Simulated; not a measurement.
Worked example: self-consistent single point of CaSiAu (P-6m2, 3 atoms in the cell) in the unnamed code.

Method: PBEsol with spin-orbit coupling, PAW files made with PBE (plane waves; the unnamed code).

```xyz
3
Lattice="4.3276 0.0000 0.0000 -2.1638 3.7478 0.0000 0.0000 0.0000 3.9425" Properties=species:S:1:pos:R:3 pbc="T T T"
Ca     0.0000     0.0000     0.0000
Si     2.1638     1.2493     1.9712
Au     0.0000     2.4985     1.9712
```

Reference input (self-consistent single point, DFT, PBEsol, plane waves, PAW files made with PBE): kpoints.mp_grid.grid = 6 6 6; hamiltonian.xc = pbesol; hamiltonian.pseudopotentials = {kind: paw} (the program's default PAW files); scf.occupations.method = gaussian; scf.occupations.width = 0.136 eV. This run's input differs from it in these lines:

Unnamed-code input:
```diff
@@ -14,3 +14,6 @@
   xc: pbesol
-  pseudopotentials: { paw: { folder: ./paw }, kind: paw }
+  pseudopotentials: { paw: { folder: ./paw }, kind: paw_fr }
+magnetization:
+  noncollinear: true
+  spin_orbit: true
 scf:
```

Output, abridged:

```
SCF iter   1: F=—  HF=-15474.365992 eV  |F-HF|=—  |Δ(HF+E_count)|=         —  Δρ=2.71e-1  dr2=9.52e1  dr2_m=0.00e0 (ungated)  ethr=3.10e-3  |M|=0.00e0 ∫|m|=0.00e0 μB  |m|>n=0.0e0 m-floor=0.0e0 τ_xc=0.0e0  β_m=0.30  ⟨swp⟩=10.9  Hψ=6966  notcnv=0
all-band conjugate gradients solve this SCF's bands
preconditioner: auto → Kerker (q_TF=auto, 2.443 Å⁻¹)
spin=Noncollinear: Kerker preconditioning applied to the charge; magnetization (m_x, m_y, m_z) channels mix plain (no charge-response kernel on spin).
   [... lines left out ...]
SCF iter   9: F=—  HF=-15463.071572 eV  |F-HF|=—  |Δ(HF+E_count)|=   4.82e-6  Δρ=5.34e-5  dr2=4.58e-6  dr2_m=0.00e0 (ungated)  ethr=6.01e-8  |M|=0.00e0 ∫|m|=0.00e0 μB  |m|>n=0.0e0 m-floor=0.0e0 τ_xc=0.0e0  β_m=0.99  ⟨swp⟩=2.1  Hψ=1369  notcnv=0  defer=92
SCF iter  10: F=-15463.071570 eV  HF=-15463.071570 eV  |F-HF|=6.10e-8  |Δ(HF+E_count)|=   1.44e-6  Δρ=6.62e-6  dr2=6.95e-8  dr2_m=0.00e0 (ungated)  ethr=3.03e-10  |M|=0.00e0 ∫|m|=0.00e0 μB  |m|>n=0.0e0 m-floor=0.0e0 τ_xc=0.0e0  ⟨swp⟩=12.5  Hψ=6770  notcnv=0
SCF 1 converged in 10 iterations: F = -15463.071570 eV  dr2 = 6.95e-8
Magnetization: |M| = 0.0000 μB,  M = (+0.0000, +0.0000, +0.0000) μB
Absolute magnetization: 0.0000 μB (∫|m|)
  site 0: m = (+0.0000, +0.0000, +0.0000) μB, |m| = 0.0000 μB  (R = 1.31 Å)
  site 1: m = (+0.0000, +0.0000, +0.0000) μB, |m| = 0.0000 μB  (R = 1.03 Å)
  site 2: m = (+0.0000, +0.0000, +0.0000) μB, |m| = 0.0000 μB  (R = 1.03 Å)
Free energy (F): -15463.071570 eV
Internal energy: -15463.062418 eV  (E = F + TS)
E sigma→0 (E₀):  -15463.066994 eV
Entropy (-TS):   -0.009153 eV (-3.051 meV/atom)
Fermi energy:    10.925961 eV
--- Forces (eV/Å), atoms counted from 1 ---
  atom   1  Ca     0.00000000     0.00000000     0.00000000
   [... zero for the other atoms too ...]
--- Stress (GPa, compression-positive) ---
       -3.419354       0.000000       0.000000
        0.000000      -3.419354       0.000000
        0.000000       0.000000      -1.201649
  P = ⅓ Tr σ = -2.6801 GPa (-26.801 kbar)
  The stress holds the Pulay correction. Without it, at fixed plane waves, as pw.x and ABINIT print it: P = -2.7644 GPa
```

The run converged in 10 iterations. Against the reference run the pressure goes from -2.08 to -2.68 GPa.

The starting cell comes from a database of computed structures (which also holds hypothetical and non-ambient phases and stackings), without a prior relaxation at this level. The unnamed code's pressure includes its estimate of the finite-basis (Pulay) stress.
